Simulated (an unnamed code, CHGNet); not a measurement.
For SnF₄ (I4/mmm, No. 139), the machine-learned potential CHGNet 0.3.0 (trained on PBE and PBE+U data) gives:

- lattice constant a = 4.158 Å
- lattice parameter c = 8.976 Å

Question: What does r²SCAN+rVV10 (unnamed code, plane waves, PAW) give for the same quantities?

Answer: 
- lattice constant a: 4.062 Å (falls by 2.3 %)
- lattice parameter c: 7.671 Å (falls by 15 %)

Changes are worked out from the printed values.

Unless a cell is named, each level is at its own relaxed cell (CHGNet 0.3.0 15.52, r²SCAN+rVV10 12.66 Å³/atom).

The unnamed code's density-functional and Hartree–Fock values are scalar-relativistic unless marked +SOC, with PAW data made under PBE.
